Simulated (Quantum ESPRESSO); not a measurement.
# A self-consistent single point of CdCo3N (Pm-3m, 5 atoms in the cell) with Quantum ESPRESSO

Computed with PBEsol, SSSP 1.1.2 efficiency (PBE) pseudopotentials (plane waves; Quantum ESPRESSO).

This input was run:

```fortran
&control
 calculation = 'scf'
 prefix = 'run'
 outdir = './tmp/'
 pseudo_dir = './'
 tprnfor = .true.
 tstress = .true.
/
&system
 ibrav = 0
 nat = 5
 ntyp = 3
 ecutwfc = 50
 ecutrho = 400
 occupations = 'smearing'
 smearing = 'gauss'
 degauss = 0.0099958
 nspin = 2
 starting_magnetization(2) = 0.176
 input_dft = 'pbesol'
/
&electrons
 conv_thr = 1.0d-9
 mixing_beta = 0.3
/
ATOMIC_SPECIES
Cd   112.4140  Cd.pbe-dn-rrkjus_psl.0.3.1.UPF
Co    58.9332  Co_pbe_v1.2.uspp.F.UPF
N     14.0070  N.pbe-n-radius_5.UPF
ATOMIC_POSITIONS angstrom
Cd    0.0000000000    0.0000000000    0.0000000000
Co    1.9275200000    1.9275200000    0.0000000000
Co    0.0000000000    1.9275200000    1.9275200000
Co    1.9275200000    0.0000000000    1.9275200000
N     1.9275200000    1.9275200000    1.9275200000
K_POINTS automatic
6 6 6  0 0 0
CELL_PARAMETERS angstrom
   3.8550400000     0.0000000000     0.0000000000
   0.0000000000     3.8550400000     0.0000000000
   0.0000000000     0.0000000000     3.8550400000
```

The program printed (abridged):

```
     file Cd.pbe-dn-rrkjus_psl.0.3.1.UPF: wavefunction(s)  4D renormalized

     Message from routine setup:
     using ibrav=0 with symmetry is DISCOURAGED, use correct ibrav instead
     G-vector sticks info
     --------------------
     sticks:   dense  smooth     PW     G-vecs:    dense   smooth      PW
     Sum        1685     845    261                52179    18349    3119

     bravais-lattice index     =            0
     lattice parameter (alat)  =       7.2850  a.u.
     unit-cell volume          =     386.6191 (a.u.)^3
     number of atoms/cell      =            5
     number of atomic types    =            3
     number of electrons       =        68.00
     number of Kohn-Sham states=           41
     kinetic-energy cutoff     =      50.0000  Ry
     charge density cutoff     =     400.0000  Ry
     scf convergence threshold =      1.0E-09
     mixing beta               =       0.3000
     number of iterations used =            8  plain     mixing
     Exchange-correlation= PBESOL
                           (   1   4  10   8   0   0   0)

     crystal axes: (cart. coord. in units of alat)
               a(1) = (   1.000000   0.000000   0.000000 )
               a(2) = (   0.000000   1.000000   0.000000 )
               a(3) = (   0.000000   0.000000   1.000000 )

     reciprocal axes: (cart. coord. in units 2 pi/alat)
               b(1) = (  1.000000  0.000000  0.000000 )
               b(2) = (  0.000000  1.000000  0.000000 )
               b(3) = (  0.000000  0.000000  1.000000 )

     ./Cd.pbe-dn-rrkjus_psl.0.3.1.UPF
     Pseudo is Ultrasoft + core correction, Zval = 12.0
     Using radial grid of 1239 points,  6 beta functions with:
     Q(r) pseudized with 0 coefficients

     ./Co_pbe_v1.2.uspp.F.UPF
     Pseudo is Ultrasoft + core correction, Zval = 17.0
     Using radial grid of  863 points,  6 beta functions with:
   [... lines left out ...]
     atomic species   magnetization
     Cd              0.000
     Co              0.176
     N               0.000

     48 Sym. Ops., with inversion, found

   Cartesian axes

     site n.     atom                  positions (alat units)
         1        Cd     tau(   1) = (   0.0000000   0.0000000   0.0000000  )
         2        Co     tau(   2) = (   0.5000000   0.5000000   0.0000000  )
         3        Co     tau(   3) = (   0.0000000   0.5000000   0.5000000  )
         4        Co     tau(   4) = (   0.5000000   0.0000000   0.5000000  )
         5        N      tau(   5) = (   0.5000000   0.5000000   0.5000000  )

     number of k points=    20  Gaussian smearing, width (Ry)=  0.0100
                       cart. coord. in units 2pi/alat
        k(    1) = (   0.0000000   0.0000000   0.0000000), wk =   0.0046296
        k(    2) = (   0.0000000   0.0000000   0.1666667), wk =   0.0277778
        k(    3) = (   0.0000000   0.0000000   0.3333333), wk =   0.0277778
   [... 17 lines left out ...]

     Dense  grid:    52179 G-vectors     FFT dimensions: (  48,  48,  48)

     Smooth grid:    18349 G-vectors     FFT dimensions: (  36,  36,  36)

     Initial potential from superposition of free atoms

     starting charge      64.9951, renormalised to      68.0000
     Self-consistent Calculation

     iteration #  1     ecut=    50.00 Ry     beta= 0.30
     Davidson diagonalization with overlap
     ethr =  1.00E-02,  avg # of iterations =  2.8

     total energy              =   -1030.32178477 Ry
     estimated scf accuracy    <      21.67848049 Ry

     total magnetization       =     6.50 Bohr mag/cell
     absolute magnetization    =     6.71 Bohr mag/cell

     iteration #  2     ecut=    50.00 Ry     beta= 0.30
     Davidson diagonalization with overlap
     ethr =  1.00E-02,  avg # of iterations =  3.4

     total energy              =   -1033.97620175 Ry
     estimated scf accuracy    <      16.16907749 Ry

     total magnetization       =     1.60 Bohr mag/cell
     absolute magnetization    =     1.80 Bohr mag/cell

     iteration #  3     ecut=    50.00 Ry     beta= 0.30
     Davidson diagonalization with overlap
     ethr =  1.00E-02,  avg # of iterations =  2.0

     total energy              =   -1036.46717208 Ry
     estimated scf accuracy    <       0.20381071 Ry

     total magnetization       =     4.63 Bohr mag/cell
     absolute magnetization    =     5.20 Bohr mag/cell

   [... 13 blocks of this kind left out ...]

     iteration # 17     ecut=    50.00 Ry     beta= 0.30
     Davidson diagonalization with overlap
     ethr =  2.96E-11,  avg # of iterations =  2.9

     total energy              =   -1036.52073876 Ry
     estimated scf accuracy    <       0.00000002 Ry

     total magnetization       =     3.44 Bohr mag/cell
     absolute magnetization    =     3.85 Bohr mag/cell

     iteration # 18     ecut=    50.00 Ry     beta= 0.30
     Davidson diagonalization with overlap
     ethr =  2.61E-11,  avg # of iterations =  2.0

     Magnetic moment per site  (integrated on atomic sphere of radius R)
     atom   1 (R=0.292)  charge= 10.1958  magn= -0.0492
     atom   2 (R=0.206)  charge= 14.2246  magn=  1.1259
     atom   3 (R=0.206)  charge= 14.2246  magn=  1.1259
     atom   4 (R=0.206)  charge= 14.2246  magn=  1.1259
     atom   5 (R=0.206)  charge=  4.1563  magn=  0.0639
     End of self-consistent calculation

 ------ SPIN UP ------------

          k = 0.0000 0.0000 0.0000 (  2325 PWs)   bands (ev):

   -79.6781 -79.6612 -79.6612 -43.3241 -43.3241 -43.3241 -42.7907 -42.7907
   -42.7907 -42.7822 -42.7822 -42.7822  -1.1895   7.1702   7.1702   7.4528
     7.4528   7.4528   8.3375  10.8893  10.8893  10.8893  12.5258  12.5258
    12.5258  13.3355  13.3355  14.3228  14.3228  14.6769  14.6769  14.6769
    15.0235  15.0235  15.0235  15.2449  17.3509  19.7229  19.7229  19.7229
    22.1339

          k = 0.0000 0.0000 0.1667 (  2305 PWs)   bands (ev):

   -79.6771 -79.6622 -79.6612 -43.3236 -43.3236 -43.3234 -42.7918 -42.7903
   -42.7903 -42.7830 -42.7830 -42.7823  -1.0803   7.2038   7.2365   7.4427
     7.4427   7.4670   8.4290  10.3407  10.7776  10.7776  12.5187  12.6628
    12.6628  13.1838  13.4390  14.3138  14.4210  14.5538  14.5538  14.6530
    15.0238  15.0468  15.0468  15.1454  17.5429  18.6960  20.0825  20.0825
    22.2148

   [... 18 blocks of this kind left out ...]

 ------ SPIN DOWN ----------

          k = 0.0000 0.0000 0.0000 (  2325 PWs)   bands (ev):

   -78.1311 -78.1131 -78.1131 -41.8373 -41.8373 -41.8373 -41.3091 -41.3091
   -41.3091 -41.3001 -41.3001 -41.3001  -1.0363   7.1640   7.1640   7.4470
     7.4470   7.4470   8.4188  11.0187  11.0187  11.0187  13.6675  13.6675
    13.6675  14.2880  14.2880  15.3785  15.3785  15.7814  15.7814  15.7814
    16.5406  16.5406  16.5406  16.6402  18.3203  19.7108  19.7108  19.7108
    22.6359

          k = 0.0000 0.0000 0.1667 (  2305 PWs)   bands (ev):

   -78.1300 -78.1142 -78.1131 -41.8367 -41.8367 -41.8365 -41.3104 -41.3088
   -41.3088 -41.3010 -41.3010 -41.3003  -0.9269   7.1946   7.2277   7.4336
     7.4336   7.4591   8.4931  10.5657  10.9681  10.9681  13.6688  13.7415
    13.7415  14.0411  14.4132  15.3700  15.4162  15.6439  15.6439  15.7457
    16.5063  16.5063  16.5224  16.5410  18.4654  18.9447  20.1609  20.1609
    22.6963

   [... 18 blocks of this kind left out ...]

     the Fermi energy is    15.9642 ev

!    total energy              =   -1036.52073876 Ry
     estimated scf accuracy    <          5.0E-10 Ry
     smearing contrib. (-TS)   =      -0.00391346 Ry
     internal energy E=F+TS    =   -1036.51682531 Ry

     The total energy is F=E-TS. E is the sum of the following terms:
     one-electron contribution =    -558.95758311 Ry
     hartree contribution      =     327.31541813 Ry
     xc contribution           =    -144.92728878 Ry
     ewald contribution        =    -659.94737155 Ry

     total magnetization       =     3.44 Bohr mag/cell
     absolute magnetization    =     3.85 Bohr mag/cell

     convergence has been achieved in  18 iterations

     Forces acting on atoms (cartesian axes, Ry/au):

     atom    1 type  1   force =     0.00000000    0.00000000    0.00000000
   [... zero for the other atoms too ...]

     Total force =     0.000000     Total SCF correction =     0.000000

          total   stress  (Ry/bohr**3)                   (kbar)     P=     -113.58
  -0.00077213   0.00000000   0.00000000         -113.58        0.00        0.00
   0.00000000  -0.00077213   0.00000000            0.00     -113.58        0.00
   0.00000000   0.00000000  -0.00077213            0.00        0.00     -113.58

   JOB DONE.
```

The run converged in 18 iterations.

The starting cell comes from a database of computed structures (which also holds hypothetical and non-ambient phases and stackings), without a prior relaxation at this level. The magnetic order is the one reached from the typed start; others were not searched systematically. With a pressure of about -11 GPa the cell is away from its equilibrium volume at this level.

Cost on one core of a shared machine: roughly 60 s.
